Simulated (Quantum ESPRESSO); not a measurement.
Output of a Quantum ESPRESSO run (abridged):

```
     Message from routine setup:
     using ibrav=0 with symmetry is DISCOURAGED, use correct ibrav instead
     G-vector sticks info
     --------------------
     sticks:   dense  smooth     PW     G-vecs:    dense   smooth      PW
     Sum        1321     665    213                36257    12893    2301

     bravais-lattice index     =            0
     lattice parameter (alat)  =       7.2132  a.u.
     unit-cell volume          =     375.3043 (a.u.)^3
     number of atoms/cell      =            4
     number of atomic types    =            2
     number of electrons       =        60.00
     number of Kohn-Sham states=           36
     kinetic-energy cutoff     =      40.0000  Ry
     charge density cutoff     =     320.0000  Ry
     scf convergence threshold =      1.0E-10
     mixing beta               =       0.7000
     number of iterations used =            8  plain     mixing
     Exchange-correlation=  SLA  PZ   NOGX NOGC
                           (   1   1   0   0   0   0   0)

     crystal axes: (cart. coord. in units of alat)
               a(1) = (   1.000000   0.000000   0.000000 )
               a(2) = (   0.000000   1.000000   0.000000 )
               a(3) = (   0.000000   0.000000   1.000000 )

     reciprocal axes: (cart. coord. in units 2 pi/alat)
               b(1) = (  1.000000  0.000000  0.000000 )
               b(2) = (  0.000000  1.000000  0.000000 )
               b(3) = (  0.000000  0.000000  1.000000 )

     ./ir_lda_v1.2.uspp.F.UPF
     Pseudo is Ultrasoft + core correction, Zval = 15.0
     Using radial grid of  983 points,  7 beta functions with:
     Q(r) pseudized with  8 coefficients,  rinner =    1.400   1.400   1.400
                                                       1.400   1.400

     ./rh_lda_v1.4.uspp.F.UPF
     Pseudo is Ultrasoft + core correction, Zval = 15.0
     Using radial grid of  969 points,  7 beta functions with:
     Q(r) pseudized with  8 coefficients,  rinner =    1.200   1.200   1.200
                                                       1.200   1.200

     atomic species   valence    mass     pseudopotential
     Ir               15.00   192.21700     Ir( 1.00)
     Rh               15.00   102.90550     Rh( 1.00)

     48 Sym. Ops., with inversion, found

   Cartesian axes

     site n.     atom                  positions (alat units)
         1        Ir     tau(   1) = (   0.0000000   0.0000000   0.0000000  )
         2        Rh     tau(   2) = (   0.0000000   0.5000000   0.5000000  )
         3        Rh     tau(   3) = (   0.5000000   0.0000000   0.5000000  )
         4        Rh     tau(   4) = (   0.5000000   0.5000000   0.0000000  )

     number of k points=    20  Fermi-Dirac smearing, width (Ry)=  0.0073
                       cart. coord. in units 2pi/alat
        k(    1) = (   0.0000000   0.0000000   0.0000000), wk =   0.0092593
        k(    2) = (   0.0000000   0.0000000   0.1666667), wk =   0.0555556
        k(    3) = (   0.0000000   0.0000000   0.3333333), wk =   0.0555556
   [... 17 lines left out ...]

     Dense  grid:    36257 G-vectors     FFT dimensions: (  45,  45,  45)

     Smooth grid:    12893 G-vectors     FFT dimensions: (  30,  30,  30)

     Initial potential from superposition of free atoms

     starting charge      57.9998, renormalised to      60.0000

     negative rho (up, down):  5.233E-01 0.000E+00

     Self-consistent Calculation

     iteration #  1     ecut=    40.00 Ry     beta= 0.70
     Davidson diagonalization with overlap
     ethr =  1.00E-02,  avg # of iterations =  2.0

     negative rho (up, down):  4.441E-01 0.000E+00

     total energy              =    -694.54972460 Ry
     estimated scf accuracy    <       2.99107928 Ry

     iteration #  2     ecut=    40.00 Ry     beta= 0.70
     Davidson diagonalization with overlap
     ethr =  4.99E-03,  avg # of iterations =  2.8

     negative rho (up, down):  4.836E-01 0.000E+00

     total energy              =    -694.54578529 Ry
     estimated scf accuracy    <       6.93674356 Ry

     iteration #  3     ecut=    40.00 Ry     beta= 0.70
     Davidson diagonalization with overlap
     ethr =  4.99E-03,  avg # of iterations =  2.5

     negative rho (up, down):  4.738E-01 0.000E+00

     total energy              =    -695.24378766 Ry
     estimated scf accuracy    <       4.42227843 Ry

   [... 12 blocks of this kind left out ...]

     iteration # 16     ecut=    40.00 Ry     beta= 0.70
     Davidson diagonalization with overlap
     ethr =  1.34E-10,  avg # of iterations =  2.2

     negative rho (up, down):  4.762E-01 0.000E+00

     total energy              =    -695.92330487 Ry
     estimated scf accuracy    <          3.4E-09 Ry

     iteration # 17     ecut=    40.00 Ry     beta= 0.70
     Davidson diagonalization with overlap
     ethr =  5.65E-12,  avg # of iterations =  4.2

     negative rho (up, down):  4.762E-01 0.000E+00

     End of self-consistent calculation

          k = 0.0000 0.0000 0.0000 (  1575 PWs)   bands (ev):

   -27.4551 -27.4551 -27.4551 -25.0868 -25.0868 -25.0868 -24.8283 -24.8283
   -24.8283 -24.6192 -24.6192 -24.6192  12.9287  15.0812  15.0812  15.3445
    15.5569  15.5569  15.5569  18.5719  18.5719  18.5719  20.7915  20.7915
    22.2301  22.6035  22.6035  22.6788  22.6788  22.6788  23.2041  23.2041
    23.2041  24.6685  24.6685  24.6685

          k = 0.0000 0.0000 0.1667 (  1615 PWs)   bands (ev):

   -27.4519 -27.4519 -27.4510 -25.0726 -25.0726 -25.0630 -24.8338 -24.8338
   -24.8307 -24.6558 -24.6332 -24.6332  13.3057  15.3106  15.3410  15.5891
    15.7172  15.8118  15.8118  18.3167  18.7709  18.7709  20.5171  20.8875
    21.3341  21.3341  21.9042  22.1900  22.4031  22.4815  22.4815  22.6795
    23.2022  23.2800  26.4560  26.4560

   [... 18 blocks of this kind left out ...]

     the Fermi energy is    21.8129 ev

!    total energy              =    -695.92330487 Ry
     estimated scf accuracy    <          3.6E-11 Ry
     smearing contrib. (-TS)   =      -0.01038328 Ry
     internal energy E=F+TS    =    -695.91292159 Ry

     The total energy is F=E-TS. E is the sum of the following terms:
     one-electron contribution =     -76.68645999 Ry
     hartree contribution      =      92.49648086 Ry
     xc contribution           =    -139.66379947 Ry
     ewald contribution        =    -572.05914299 Ry

     convergence has been achieved in  17 iterations

     negative rho (up, down):  4.762E-01 0.000E+00

     Forces acting on atoms (cartesian axes, Ry/au):

     atom    1 type  1   force =     0.00000000    0.00000000    0.00000000
   [... zero for the other atoms too ...]

     Total force =     0.000000     Total SCF correction =     0.000000

     negative rho (up, down):  4.762E-01 0.000E+00
          total   stress  (Ry/bohr**3)                   (kbar)     P=     -129.84
  -0.00088265   0.00000000   0.00000000         -129.84        0.00        0.00
   0.00000000  -0.00088265   0.00000000            0.00     -129.84        0.00
   0.00000000   0.00000000  -0.00088265            0.00        0.00     -129.84

   JOB DONE.
```

Q: Reconstruct the input of this run.

A: Other spellings and defaults could give the same log, and not every line can be read from it. The input that was run (DFT, LDA (PZ), plane waves, GBRV 1.5 ultrasoft (LDA) pseudopotentials):

```fortran
&control
   calculation = 'scf',
   prefix = 'IrRh3',
   outdir = './out',
   pseudo_dir = './',
   tprnfor = .true.,
   tstress = .true.,
/
&system
   ibrav = 0,
   celldm(1) = 7.213198001,
   nat = 4,
   ntyp = 2,
   ecutwfc = 40,
   ecutrho = 320,
   occupations = 'smearing',
   smearing = 'fd',
   degauss = 0.0073499,
/
&electrons
   conv_thr = 1e-10,
   mixing_beta = 0.7,
/
ATOMIC_SPECIES
Ir   192.2170  ir_lda_v1.2.uspp.F.UPF
Rh   102.9055  rh_lda_v1.4.uspp.F.UPF
ATOMIC_POSITIONS crystal
Ir    0.000000000    0.000000000    0.000000000
Rh    0.000000000    0.500000000    0.500000000
Rh    0.500000000    0.000000000    0.500000000
Rh    0.500000000    0.500000000    0.000000000
K_POINTS automatic
6 6 6  0 0 0
CELL_PARAMETERS alat
   1.000000000     0.000000000     0.000000000
   0.000000000     1.000000000     0.000000000
   0.000000000     0.000000000     1.000000000
```

The starting cell comes from a database of computed structures (which also holds hypothetical and non-ambient phases and stackings), without a prior relaxation at this level. Spin polarisation is off. With a pressure of about -13 GPa the cell is away from its equilibrium volume at this level.
